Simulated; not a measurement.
theta Al2O3 (1 0 0) on germanium (0 0 1) (film strained to the substrate, faces as cut)

A periodic stack without vacuum, theta Al2O3 (1 0 0) on germanium (0 0 1) (film strained to the substrate, faces as cut): substrate slab Ge24, film Al16O24, surface cells [[0, -1], [2, 1]] and [[0, -1], [2, 0]], film strained by -2.1 and +1.6 %, faces Ge/Ge and AlO/AlO as cut (like faces can put a slab off its formula).

The start was prepared with a machine-learned potential, and the result is one local minimum, with the in-plane cell held and forces under 0.04 eV/Å; the film can end far from its bulk form. Here no bonds join the film to the germanium at either interface, so the widths of the gaps hang on weak dispersion forces, which PBE largely misses.

Computed with PBE (plane waves to 420 eV, PAW). No spin–orbit coupling and no dispersion correction; PBE band gaps are too small against experiment. Its k-point mesh 4×4×1, Fermi–Dirac width 0.05 eV.

| Property | Value |
|---|---|
| interface area | 33.2 Å² |
| period | 32.49 Å |
| gaps between the outermost planes at the two interfaces | 2.87 and 3.63 Å |
| spin-polarised check at this geometry | falls back to no moment |

```xyz
64
Lattice="5.7599 0.0004 0.0412 0.0007 5.7580 -0.1529 2.1543 1.5229 32.4767" Properties=species:S:1:pos:R:3 pbc="T T T"
Ge     6.2023     5.5018     3.3440
Ge     3.1694     2.4731     3.4026
Ge     1.4080     1.4740     1.8001
Ge     5.4251     3.2315     2.6292
Ge     3.2224     5.5178     6.3613
Ge     6.1054     2.6325     6.2705
Ge     4.6255     1.0619     4.9389
Ge     1.8899     4.0843     4.8395
Ge     6.0963     5.5950     9.1718
Ge     3.2005     2.7000     9.2270
Ge     1.7424     1.2651     7.8012
Ge     4.6830     4.0847     7.7614
Ge     3.2088     5.6444    12.0572
Ge     6.0364     2.8185    12.1077
Ge     4.6237     1.2944    10.7143
Ge     1.7732     4.2004    10.6160
Ge     6.1248     5.7955    14.9466
Ge     3.1148     2.7863    15.0007
Ge     1.7211     1.3995    13.4897
Ge     4.6251     4.2591    13.6039
Ge     3.8642     5.1162    17.2417
Ge     5.6189     3.3785    18.0674
Ge     4.6681     1.5523    16.5317
Ge     1.6552     4.2858    16.4329
Al     7.0621     6.5538    29.7531
Al     7.0612     3.6754    29.8267
Al     2.7512     2.0141    21.7780
Al     2.7482     4.9004    21.7020
Al     4.1688     2.2512    30.3999
Al     4.1704     5.1291    30.3095
Al     5.6443     6.3242    21.1402
Al     5.6447     3.4384    21.1390
O      5.4230     6.5739    30.5422
O      5.4231     3.6984    30.6159
O      4.3825     1.9816    20.9853
O      4.3787     4.8926    20.9013
O      2.9208     6.5735    30.5427
O      2.9197     3.7002    30.6135
O      6.9007     1.9800    20.9861
O      6.8978     4.8901    20.9059
O      2.7302     6.3639    22.7030
O      2.7301     3.4850    22.7691
O      7.0837     2.2070    28.8303
O      7.0834     5.0878    28.7526
Al     5.6091     2.0871    24.0690
Al     5.6091     4.9497    23.9952
Al     4.2065     6.4934    27.4351
Al     4.2048     3.6114    27.5128
Al     2.7898     6.4151    24.5912
Al     2.7880     3.5357    24.6650
Al     7.0247     2.1562    26.9295
Al     7.0249     5.0347    26.8530
O      4.0058     2.1024    24.8331
O      4.0056     4.9758    24.7577
O      5.8138     6.4719    26.6892
O      5.8121     3.5918    26.7661
O      7.2014     2.1054    24.9355
O      7.2019     4.9784    24.8603
O      2.6109     6.4692    26.5808
O      2.6095     3.5887    26.6599
O      4.1627     2.1997    28.5575
O      4.1630     5.0796    28.4746
O      5.6503     6.3702    22.9690
O      5.6486     3.4921    23.0120
```
